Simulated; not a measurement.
A structure of (GeTe)6/(NaBr)6 rock salt (001) superlattice on GeTe (GeTe held in this type, which need not be the stable form) off equilibrium:

```
CELL_PARAMETERS angstrom
      4.24763     0.00000     0.00000
      0.00000     4.24763     0.00000
      0.00000     0.00000    36.22986
ATOMIC_POSITIONS crystal
  Ge 0.00000 0.00000 0.00000
  Te 0.50000 0.50000 0.00000
  Ge 0.50000 0.50000 0.08298
  Te 0.00000 0.00000 0.08298
  Ge 0.00000 0.00000 0.16596
  Te 0.50000 0.50000 0.16596
  Ge 0.50000 0.50000 0.24894
  Te 0.00000 0.00000 0.24894
  Ge 0.00000 0.00000 0.33193
  Te 0.50000 0.50000 0.33193
  Ge 0.50000 0.50000 0.41491
  Te 0.00000 0.00000 0.41491
  Na 0.00000 0.00000 0.49824
  Br 0.50000 0.50000 0.49824
  Na 0.50000 0.50000 0.58193
  Br 0.00000 0.00000 0.58193
  Na 0.00000 0.00000 0.66561
  Br 0.50000 0.50000 0.66561
  Na 0.50000 0.50000 0.74930
  Br 0.00000 0.00000 0.74930
  Na 0.00000 0.00000 0.83298
  Br 0.50000 0.50000 0.83298
  Na 0.50000 0.50000 0.91667
  Br 0.00000 0.00000 0.91667
```

These are PBE (plane waves to 420 eV, PAW) values and carry that method's errors. Scalar-relativistic, without spin–orbit coupling. Its k-point mesh 7×7×1, Fermi–Dirac width 0.01 eV.

Q: What forces act on the atoms (eV/Å, in the order given), and what is the pressure?

A: 
```
atom     Fx     Fy      Fz
----  -----  -----  ------
Ge1   0.000  0.000   0.453
Te2   0.000  0.000   0.333
Ge3   0.000  0.000  -0.156
Te4   0.000  0.000  -0.227
Ge5   0.000  0.000   0.064
Te6   0.000  0.000   0.019
Ge7   0.000  0.000  -0.064
Te8   0.000  0.000  -0.019
Ge9   0.000  0.000   0.156
Te10  0.000  0.000   0.227
Ge11  0.000  0.000  -0.453
Te12  0.000  0.000  -0.333
Na13  0.000  0.000   0.268
Br14  0.000  0.000   0.178
Na15  0.000  0.000   0.016
Br16  0.000  0.000   0.002
Na17  0.000  0.000   0.000
Br18  0.000  0.000   0.000
Na19  0.000  0.000   0.000
Br20  0.000  0.000   0.000
Na21  0.000  0.000  -0.016
Br22  0.000  0.000  -0.002
Na23  0.000  0.000  -0.268
Br24  0.000  0.000  -0.178
```

Pressure: 0.23 GPa.
